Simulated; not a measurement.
## Carrier properties of Nb₂Sn₂O₇ (Fd-3m)

```yaml
crystal:
  lattice:
    - [0.00000, 5.28905, 5.28905]
    - [5.28905, 0.00000, 5.28905]
    - [5.28905, 5.28905, 0.00000]
  atoms:
    - { symbol: Nb, position: [0.12500, 0.12500, 0.12500] }
    - { symbol: Nb, position: [0.62500, 0.12500, 0.12500] }
    - { symbol: Nb, position: [0.12500, 0.12500, 0.62500] }
    - { symbol: Nb, position: [0.12500, 0.62500, 0.12500] }
    - { symbol: Sn, position: [0.62500, 0.62500, 0.12500] }
    - { symbol: Sn, position: [0.62500, 0.12500, 0.62500] }
    - { symbol: Sn, position: [0.62500, 0.62500, 0.62500] }
    - { symbol: Sn, position: [0.12500, 0.62500, 0.62500] }
    - { symbol: O, position: [0.06073, 0.43927, 0.06073] }
    - { symbol: O, position: [0.81073, 0.18927, 0.18927] }
    - { symbol: O, position: [0.43927, 0.06073, 0.43927] }
    - { symbol: O, position: [0.18927, 0.81073, 0.81073] }
    - { symbol: O, position: [0.06073, 0.06073, 0.43927] }
    - { symbol: O, position: [0.18927, 0.81073, 0.18927] }
    - { symbol: O, position: [0.43927, 0.43927, 0.06073] }
    - { symbol: O, position: [0.81073, 0.18927, 0.81073] }
    - { symbol: O, position: [0.43927, 0.06073, 0.06073] }
    - { symbol: O, position: [0.18927, 0.18927, 0.81073] }
    - { symbol: O, position: [0.06073, 0.43927, 0.43927] }
    - { symbol: O, position: [0.81073, 0.81073, 0.18927] }
    - { symbol: O, position: [0.75000, 0.75000, 0.75000] }
    - { symbol: O, position: [0.50000, 0.50000, 0.50000] }
```

All values below come from PBEsol, rigid bands (plane waves, PAW, scalar-relativistic). How the cell was made: cell and atoms relaxed with PBEsol, with Sn on the ideal pyrochlore site, where the Fd-3m symmetry holds it. In the real pyrochlore the lone pair of Sn(II) pushes it off this site, in a disordered way, which can change the gap and the hole values.

| Quantity | Result |
|---|---|
| band gap | 0.94 eV |
| electron conductivity mass (300 K, dilute) | 1.12 mₑ |
| hole conductivity mass (300 K, dilute) | 3.9 mₑ |
| effective density of states N_c (300 K) | 5.2e19 cm⁻³ |
| effective density of states N_v (300 K) | 7.8e20 cm⁻³ |
| density-of-states mass, electrons | 1.63 mₑ |
| density-of-states mass, holes | 9.9 mₑ |
| Seebeck coefficient, n-type 1e19 cm⁻³, 300 K | -359 μV/K |
| Seebeck coefficient, p-type 1e19 cm⁻³, 300 K | 558 μV/K |

Rigid bands; masses and Seebeck coefficients take one relaxation time τ for all states and one kind of carrier; polarons and phonon drag are left out. Spin-orbit coupling is left out; where it splits the top of the valence band, N_v and the p-type Seebeck coefficient come out somewhat high without it.

Computed structure with no diffraction record at hand here (it may be known, metastable or hypothetical): Nb2Sn2O7 (Fd-3m).
